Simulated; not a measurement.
A structure of antimonene on antimonene (facing atoms over hollows or bridges; antimonene a predicted or substrate-bound sheet, here free) off equilibrium:

```xyz
4
Lattice="4.0691 0.0000 0.0000 -2.0345 3.5239 0.0000 0.0000 0.0000 24.8300" Properties=species:S:1:pos:R:3 pbc="T T T"
Sb     0.0000     2.3493     9.0000
Sb     2.0345     1.1746    10.6400
Sb     2.0345     0.0000    14.1900
Sb     2.0345     2.3493    15.8300
```

Method: PBE+D3(BJ) (plane waves to 420 eV, PAW). Spin–orbit coupling is left out. Its k-point mesh 9×9×1, Fermi–Dirac width 0.01 eV. A dipole correction is on.

Task: What forces act on the atoms (eV/Å, in the order given)?

Result: 
```tsv
atom	Fx	Fy	Fz
Sb1	0.000	0.047	-0.103
Sb2	0.000	0.062	0.102
Sb3	0.000	-0.062	-0.102
Sb4	0.000	-0.047	0.103
```
